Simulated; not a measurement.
We consider TeO2 (Pbca, No. 61), described by r²SCAN (plane waves, PAW).

Settings: plane-wave cutoff 560 eV, 6×6×4 k mesh (along the axes of the cell as run), Fermi–Dirac smearing 0.01 eV, scalar-relativistic PAW data made under PBE.

Energies at three volumes about the minimum:

| V (Å³/atom) | E − E_lowest (meV/atom) |
|---|---|
| 15.608 | 0.54 |
| 15.927 | 0.00 |
| 16.245 | 0.47 |

### Question
Fit a parabola by hand: where is the minimum, and what is the bulk modulus?

### Answer
Slopes: (0.00 − 0.54)/(15.927 − 15.608) = -1.693 and (0.47 − 0.00)/(16.245 − 15.927) = 1.478 meV/Å³. Curvature E″ = 2 × (1.478 − (-1.693))/(16.245 − 15.608) = 9.956 meV/Å⁶. From the middle of the first interval, the slope vanishes at V0 = 15.7675 − (-1.693)/9.956 = 15.938 Å³/atom. B = V0 E″ = 15.938 × 9.956 meV/Å³ × 0.1602 GPa per meV/Å³ = 25.4 GPa. The full Birch–Murnaghan fit to all volumes gives V0 = 15.925 Å³/atom and B0 = 25.1 GPa.

Shape and atoms are relaxed at each volume.

Measured, for comparison: equilibrium volume per atom 15.36 Å³/atom (temperature not stated, no zero-point or thermal correction, from a published cell, temperature and pressure not stated; literature value). Computed less measured: equilibrium volume per atom +3.7 %.
